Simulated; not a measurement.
A bare Rh wire along [100], 13 atoms a period, relaxed period 3.811 Å, atoms relaxed at each strain.

```json
[
 {"strain": "-0.015", "energy (meV a period)": "+22.3", "axial force (nN)": "-1.21"},
 {"strain": "+0.015", "energy (meV a period)": "+20.8", "axial force (nN)": "+1.21"}
]
```

Computed with PBE (plane waves to 420 eV, PAW). Mesh 1×1×16. No spin polarisation, so a magnetic state wasn't tested. Isolated but for its images, 19 Å away from axis to axis. An idealised model, cut from the bulk lattice. Symmetry and one short period hold its shape; lower forms weren't sought. Buckling under compression is shut out by symmetry and the short period. Energies are free energies at a Fermi–Dirac width of 0.05 eV, from the unstrained cell.

Largest distance between nuclei across the axis 7.2 Å.

### Question
Work out the axial stiffness dF/dε in two ways, and what it means for a modulus.

### Answer
From the forces: (+1.21 − (-1.21))/0.030 = 80.7 nN. From the energies: (E₊ + E₋)/(ε² c) = 0.0431 eV/(0.015² × 3.811 Å) = 50.26 eV/Å = 80.5 nN. The two agree to within 1 %. A modulus needs an area, which is a convention at this size: a disc as wide as the nuclei (7.2 Å) gives 198 GPa, one 2.5 Å wider 109 GPa.
